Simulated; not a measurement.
Short convergence ladders for CdI₂ (P3m1, 6 atoms in the cell)

```yaml
crystal:
  lattice:
    - [4.25816, 0.00000, 0.00000]
    - [-2.12908, 3.68768, 0.00000]
    - [0.00000, 0.00000, 14.52328]
  atoms:
    - { symbol: Cd, position: [0.33333, 0.66667, 0.50348] }
    - { symbol: Cd, position: [0.66667, 0.33333, 0.00004] }
    - { symbol: I, position: [0.00000, 0.00000, 0.61789] }
    - { symbol: I, position: [0.00000, 0.00000, 0.11789] }
    - { symbol: I, position: [0.66667, 0.33333, 0.38208] }
    - { symbol: I, position: [0.33333, 0.66667, 0.88208] }
```

Base method: LDA (PW92), default PAW files made with PBE (plane waves).

Base settings: basis.ecutwfc = 30.9 Ry; kpoints.mp_grid.grid = 5 5 1; hamiltonian.xc = lda; hamiltonian.pseudopotentials = {kind: paw} (the program's default PAW files); scf.occupations.method = fixed.

The count of work is k-points × plane waves × bands × iterations; it is no time. Core times come from one kind of shared machine, to one figure; runs under 30 s give none.

**The cutoff for other potential files**

Level: DFT, LDA (PW92), plane waves, harder PAW files (source: dft) made with PBE.

In this ladder: hamiltonian.pseudopotentials = {kind: paw, source: dft}.

The second cell is the first with its lattice scaled by 0.98.

The mesh stays at the base's, so the ladder's end is converged at best in this setting alone.

The first pressure column holds the program's estimate of the finite-basis (Pulay) stress, which hides part of the cutoff error; the other is without it.

Only quantities that move along the ladder and can be compared are tabulated.

| basis.ecutwfc | free energy less the last step's (meV/atom) | energy of the compressed cell less the first (meV/atom) | pressure (GPa) | pressure without the Pulay estimate (GPa) | largest difference of a force vector from the last step's (eV/Å) | count of work / last |
|---|---|---|---|---|---|---|
| 17.3 Ry | 18846.87 | 60.90 | -2.21 | -372.06 | 0.066 | 0.11 |
| 20.9 Ry | 4283.15 | -67.94 | -2.25 | -108.77 | 0.056 | 0.14 |
| 26.8 Ry | 292.08 | -19.04 | -2.10 | -12.99 | 0.006 | 0.21 |
| 32.3 Ry | 14.25 | -16.07 | -2.04 | -2.80 | 0.000 | 0.28 |
| 38.2 Ry | 1.47 | -15.87 | -2.04 | -2.06 | 0.000 | 0.35 |
| 45.9 Ry | 0.94 | -15.86 | -2.04 | -2.05 | 0.000 | 0.47 |
| 57.3 Ry | 0.30 | -15.86 | -2.04 | -2.05 | 0.000 | 0.65 |
| 76.4 Ry | 0.00 | -15.86 | -2.04 | -2.04 | 0.000 | 1.0 |

Coarsest basis.ecutwfc that holds the forces within 0.01 eV/Å of the last step, with all finer ones: 26.8 Ry, at 0.21 of the last step's count of work; the step before is off by 0.056 eV/Å.

Coarsest basis.ecutwfc that holds the energy of the compressed cell less the first within 0.5 meV/atom of the last step, with all finer ones: 32.3 Ry, at 0.28 of the last step's count of work; the step before is off by 3.2 meV/atom.

Coarsest basis.ecutwfc that holds the pressure without the Pulay estimate within 0.5 GPa of the last step, with all finer ones: 38.2 Ry, at 0.35 of the last step's count of work; the step before is off by 0.76 GPa.

The energy difference between the two cells stays within 1 meV/atom of the last step's from 32.3 Ry on, the total only from 45.9 Ry on: much of the error is common to both cells and cancels.

At the lowest cutoff the pressure without the Pulay estimate lies 370 GPa under the last step's, the usual sign of Pulay stress in an incomplete plane-wave basis.

**The relaxed cell against the cutoff**

On CdI₂ (P6_3mc, 6 atoms in the cell): atoms on their sites.

In this ladder: relax = cell and atoms.

The mesh stays at the base's, so the ladder's end is converged at best in this setting alone.

Only quantities that move along the ladder and can be compared are tabulated.

```csv
basis.ecutwfc,relaxed volume (Å³/atom),relaxation steps,core time / last (rough)
21.7 Ry,33.650,42,2
26.1 Ry,33.599,9,0.5
30.9 Ry,33.691,6,–
37.1 Ry,33.687,6,–
46.3 Ry,33.684,6,0.5
61.7 Ry,33.678,6,1
```

Coarsest basis.ecutwfc that holds the relaxed volume within 0.034 Å³/atom of the last step, with all finer ones: 30.9 Ry; the step before is off by 0.079 Å³/atom.

On the base run: the starting cell comes from a database of computed structures (which also holds hypothetical and non-ambient phases and stackings), without a prior relaxation at this level. Its lattice was rescaled by up to half a per cent. One atom was moved a little off its site on purpose.

Left out of this page: 2 runs of the series failed or unconverged.

Keys are those of the program.
